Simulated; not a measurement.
Step 7 of a relaxation of a melt-quenched model of amorphous Si48O94. It is a model cell: composition and starting density were chosen by hand, and all elements were melted together.

```xyz
142
Lattice="12.8247 -0.0536 -0.2004 -0.0536 13.1983 0.1606 -0.2004 0.1606 12.6300" Properties=species:S:1:pos:R:3 pbc="T T T"
Si     7.4977     0.8791     2.8195
Si     2.0838    10.2580     3.8050
Si     4.2072     4.2454    11.5890
Si     4.5631    12.5025     0.3306
Si     5.4909    11.5659    10.1616
Si    11.8802     1.9626     1.9800
Si    11.6422    11.5124     0.2130
Si     6.3480     3.9457     6.2352
Si     8.7542     5.0361     4.7263
Si    11.0533     7.5293     8.6509
Si     8.7441     7.5546     6.4878
Si     1.5714    11.3627     7.5582
Si     3.2269     7.0749    11.0438
Si     9.7718     2.4297     4.1320
Si    10.5745    12.7006     5.2298
Si     6.8883     3.3081    10.4823
Si     5.1410     2.1542     1.3544
Si     4.9135     8.7803     9.1702
Si     0.3094     9.0084    12.4889
Si     4.2864     6.5521     3.4097
Si     4.2006     7.9966     1.0047
Si     4.5118    11.2332     7.3914
Si     2.9504     7.0789     6.0138
Si     5.4498    10.3988     2.2780
Si     8.6022     4.2173    11.8219
Si     0.0365     0.6003     6.8536
Si    10.3516     9.0877    11.3917
Si     0.6412     5.4536     5.3676
Si     5.8455     6.6849     7.4475
Si    10.0791    12.5506     2.3195
Si     8.9701     5.8077     1.7136
Si     4.1137     3.3943     4.1260
Si     1.6363    11.3567     0.3572
Si     6.1418    11.8223     4.7756
Si    11.2200     7.4560     1.1586
Si    11.6271     3.2793    11.5846
Si    12.6365     8.0165     3.7473
Si    11.1026     2.2754     8.6517
Si     8.5176    10.6309     6.2243
Si     8.0362    12.1699     8.6847
Si     0.2805     8.8136     6.7247
Si     7.9438     1.8996     8.0217
Si     6.6980     7.8236     2.0796
Si     0.6361    10.6228    10.2253
Si     1.3901     4.7809    10.6365
Si    12.4945     4.9848     8.0560
Si    10.5461    11.5958    10.1937
Si     1.0340     2.5645     4.5238
O      1.1814    11.6624    11.3605
O     11.6809    10.0046    12.2326
O      0.7313     1.7034     5.8805
O      1.7032    10.6324     9.0184
O     10.9880    12.4822    11.5015
O      5.4257    11.9226     6.2313
O      0.3188     4.0040     4.7444
O     12.0693    12.6907     5.8175
O      1.0904     4.7019     9.0198
O      2.2127     5.6178     5.8143
O      1.1072    12.9019     7.7735
O      0.5455    10.4243     6.7192
O      4.8145    12.3487    11.4202
O      7.2071     4.7746     5.1347
O      5.9844     5.0346     7.4353
O     11.1946     0.5041     1.7193
O      4.1497     4.9697     3.7086
O      1.7497     8.0338     6.6481
O      8.7675     5.0384     3.1056
O      2.6366     2.7991     4.4468
O     10.4885    11.9797     3.7777
O     10.2143     4.0969    11.7306
O      6.6632     1.6265     1.6449
O      4.3092     6.9433     6.9097
O      9.4976     2.2387     8.3737
O      6.5762     0.0580     3.9127
O      7.4949    10.9521     5.0095
O      7.7015     2.8092    11.8603
O      9.2817     6.4351     5.4014
O      9.6817    11.7727     6.2130
O     10.2457     1.1011     4.9728
O      8.1841     7.2313     1.8765
O      5.2978     3.5972    10.5704
O     12.1389     8.5141     5.2262
O      4.7189    12.0454     8.7973
O      4.5917     2.5006     2.8492
O     11.4456     2.2630    10.2783
O     11.4423     8.1606     2.6099
O      3.0067    11.4111     6.8337
O      9.6976     3.7419     5.1127
O      8.2783     2.0781     3.5947
O      4.2963     5.8871    11.4605
O      0.2187     6.4969     4.1792
O     10.7766     8.1381    10.1661
O     11.9352    11.0031     9.5316
O      4.7366     9.6364     7.7629
O      0.4141     1.9386     3.1192
O      9.5748    10.3683    10.7945
O     12.1977     8.3940     7.8509
O      5.9338     7.5193     8.8687
O      4.8181     3.4919     0.4405
O      6.7910     9.4440     2.3430
O      3.0609    11.9826     0.6992
O      5.7840     7.6351     0.7219
O      9.6197     7.4060     7.8726
O      5.0579     3.2742     5.4725
O      0.2603    12.0152     1.0094
O     10.7675     2.7838     2.8690
O      7.1299     7.3139     6.6333
O      1.5386     9.7382     0.7219
O      7.7600     0.3187     7.6675
O      4.5028     0.8920     0.5251
O      9.5959    12.3859     9.1741
O     11.8576     1.0749     7.8320
O     10.1111     8.1526     0.1103
O      7.8523     4.6839    10.3965
O      5.3870     9.9118    10.2799
O     11.6408     6.0469     8.9474
O      8.3746     4.9773     0.4589
O      0.0502     4.3371    11.4542
O      3.1598     8.1723    12.2574
O      5.1668    10.9859     3.7674
O      5.8622     7.0495     3.2835
O      0.6370     9.0961    10.8895
O      9.0066     9.0955     6.0013
O     12.1567     2.5003     0.4496
O     10.5793     5.9983     1.4380
O      7.3136     2.7647     6.8034
O      7.0649    11.9981     9.9890
O      7.8661    10.8430     7.7283
O      5.6239    11.6758     1.2721
O      7.0267     2.2071     9.3220
O      3.5850     7.9770     9.7300
O      3.5537     6.8578     1.9761
O     11.6690     3.6122     7.9446
O     12.6756     7.4622     0.3250
O      1.0224     8.9851     3.3937
O      8.5324    13.0472     2.2898
O      1.7647     6.3526    10.9361
O      2.6750     3.8582    11.1081
O      3.5229     7.4592     4.5320
O     10.3998    11.3551     1.2397
O      4.1988     9.4566     1.7726
O     12.6291     5.6158     6.5592
```

All values below come from PBE, scalar-relativistic without spin-orbit coupling (plane waves to 420 eV, PAW). Sampling: the zone centre alone; Fermi-Dirac width 0.02 eV; no spin polarisation.

Task: List the forces that the calculation returns.

Result: 
```csv
atom,Fx,Fy,Fz
Si1,0.00,0.00,0.01
Si2,-0.21,-0.04,-0.25
Si3,-0.03,-0.03,-0.01
Si4,-0.06,0.04,0.02
Si5,0.02,-0.01,0.00
Si6,-0.01,-0.02,-0.02
Si7,0.03,0.07,-0.03
Si8,0.02,-0.03,0.02
Si9,-0.02,-0.02,0.00
Si10,0.00,0.01,0.05
Si11,0.02,0.01,0.03
Si12,0.01,-0.01,0.02
Si13,-0.04,-0.04,-0.01
Si14,0.03,0.01,0.00
Si15,0.02,0.02,0.00
Si16,0.00,-0.01,0.01
Si17,-0.01,-0.01,0.03
Si18,-0.01,0.00,0.01
Si19,0.06,0.01,-0.09
Si20,0.05,-0.10,-0.03
Si21,0.02,0.06,-0.16
Si22,-0.04,0.00,-0.02
Si23,-0.04,-0.25,0.18
Si24,0.15,0.03,-0.05
Si25,0.00,-0.02,0.01
Si26,0.03,-0.06,0.00
Si27,0.03,0.05,0.02
Si28,-0.04,0.00,0.01
Si29,0.06,-0.04,0.02
Si30,0.04,-0.01,-0.04
Si31,-0.01,-0.06,-0.01
Si32,0.02,-0.01,0.00
Si33,0.02,-0.01,0.48
Si34,0.00,-0.01,-0.02
Si35,0.00,0.00,-0.05
Si36,0.01,0.00,-0.01
Si37,-0.10,0.06,-0.11
Si38,0.06,-0.02,-0.02
Si39,0.00,0.03,0.00
Si40,0.01,0.03,0.02
Si41,-0.16,0.12,0.10
Si42,-0.01,-0.02,0.01
Si43,0.06,-0.03,-0.05
Si44,0.04,0.09,0.07
Si45,-0.01,-0.02,0.02
Si46,0.07,-0.07,0.01
Si47,0.04,-0.02,0.00
Si48,0.03,-0.03,-0.01
O49,-0.01,-0.08,0.02
O50,-0.01,-0.02,-0.02
O51,-0.03,0.07,0.02
O52,-0.03,0.03,-0.01
O53,-0.03,0.02,-0.01
O54,0.01,-0.02,0.00
O55,0.00,0.01,-0.02
O56,0.01,0.03,0.00
O57,-0.03,-0.02,0.00
O58,0.04,0.02,-0.02
O59,-0.04,0.00,-0.01
O60,0.04,-0.07,0.00
O61,-0.01,-0.01,0.01
O62,-0.01,0.02,-0.02
O63,-0.03,0.01,-0.02
O64,0.02,0.00,0.02
O65,0.01,0.05,-0.05
O66,0.10,0.09,-0.13
O67,0.06,0.01,0.01
O68,-0.02,-0.01,0.02
O69,-0.02,-0.01,0.01
O70,-0.01,0.00,-0.03
O71,0.03,0.02,-0.03
O72,-0.05,0.09,0.03
O73,0.00,-0.06,-0.01
O74,0.00,-0.02,-0.02
O75,0.02,0.02,-0.03
O76,-0.01,0.00,0.01
O77,0.01,-0.01,-0.01
O78,0.03,-0.06,0.02
O79,-0.07,0.00,0.02
O80,0.02,0.03,0.01
O81,-0.01,0.01,-0.02
O82,0.09,-0.05,-0.08
O83,0.01,0.02,-0.03
O84,-0.04,-0.05,0.01
O85,-0.01,0.01,0.01
O86,0.05,-0.03,0.09
O87,0.05,-0.02,0.02
O88,0.01,0.01,0.01
O89,-0.03,0.01,0.03
O90,0.01,0.01,0.00
O91,0.06,0.06,0.01
O92,0.01,-0.01,-0.01
O93,-0.01,-0.01,-0.01
O94,-0.03,0.01,-0.03
O95,0.01,0.01,0.01
O96,-0.01,-0.01,-0.02
O97,0.04,-0.04,-0.03
O98,0.01,0.00,0.00
O99,0.01,0.03,0.02
O100,-0.05,0.02,-0.01
O101,0.11,0.09,-0.20
O102,-0.05,0.02,0.03
O103,0.01,0.03,-0.03
O104,0.00,0.01,0.00
O105,-0.08,-0.01,-0.06
O106,-0.01,-0.01,0.00
O107,-0.01,-0.03,0.01
O108,-0.02,-0.09,-0.04
O109,-0.02,0.00,-0.03
O110,0.05,0.01,-0.07
O111,-0.03,-0.01,-0.03
O112,0.06,0.03,0.06
O113,-0.03,-0.03,0.01
O114,-0.01,0.00,-0.01
O115,0.00,-0.01,0.02
O116,0.04,0.00,0.01
O117,-0.03,0.02,0.01
O118,0.01,0.00,0.03
O119,0.04,-0.03,0.03
O120,-0.04,0.00,0.00
O121,-0.01,0.00,0.03
O122,-0.02,-0.05,-0.05
O123,0.00,0.00,-0.01
O124,-0.02,0.02,0.03
O125,-0.02,0.01,0.01
O126,0.01,0.02,0.02
O127,0.03,-0.02,0.01
O128,-0.01,-0.03,0.00
O129,0.02,-0.02,0.02
O130,0.02,-0.03,0.01
O131,0.00,0.02,0.00
O132,-0.03,0.04,0.05
O133,-0.21,0.11,0.00
O134,-0.03,-0.02,0.03
O135,0.13,0.10,0.23
O136,-0.01,0.02,0.01
O137,0.02,0.01,-0.04
O138,0.00,0.00,-0.01
O139,-0.01,0.17,-0.03
O140,-0.09,-0.06,0.03
O141,-0.07,-0.03,0.08
O142,0.00,0.00,-0.05
```
(forces in eV/Å)
